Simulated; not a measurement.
Base system: SiS2 (space group Ibam, No. 72; made of chains).

```
SiS2
1.0
   -2.90154     4.94591     2.77276
    2.90154    -4.94591     2.77276
    2.90154     4.94591    -2.77276
S Si
4 2
Cartesian
  1.74282   3.81044   2.77276
  1.15872  -1.13547   2.77276
  1.74282   6.08138   0.00000
  1.15872   1.13547   0.00000
  0.00000   0.00000   4.15913
  0.00000   0.00000   1.38638
```

The values are results of an electronic-structure code, r2SCAN, PAW, cutoff 500 eV, spin-orbit coupling left out, not measurements.

For the base:

| Item | Value |
|---|---|
| Smallest direct gap | 3.61 eV |
| Band gap | 3.31 eV |
| Gap character | indirect, Σ₀–Γ (22 % along) → k = (3/8, 3/8, -3/8) in the run's primitive reciprocal basis |

One thing is altered: the cell is scaled by 1.0536 in all directions; the atoms relax in the strained cell.

What does the calculation give for the smallest direct gap after the change?

The smallest direct gap goes up by 0.19 eV, from 3.61 eV to 3.80 eV.

Estimate the effect on the band gap.

The band gap grows by 0.21 eV, from 3.31 eV to 3.52 eV.

What does the calculation give for the largest internal atomic displacement after the change?

The largest internal atomic displacement is 0.119 Å.

Predict the new gap character.

The gap stays indirect, now Σ₀–Γ (25 % along) → G₀–X (25 % along). Both band edges stay in the same valleys and shift only slightly: the base's k = (3/8, 3/8, -3/8) is equivalent by symmetry to a point on the line G₀–X.

Stability against distortions was not tested. No dispersion term is included, though the crystal is made of layers, chains or molecules, so its spacings can come out too wide.
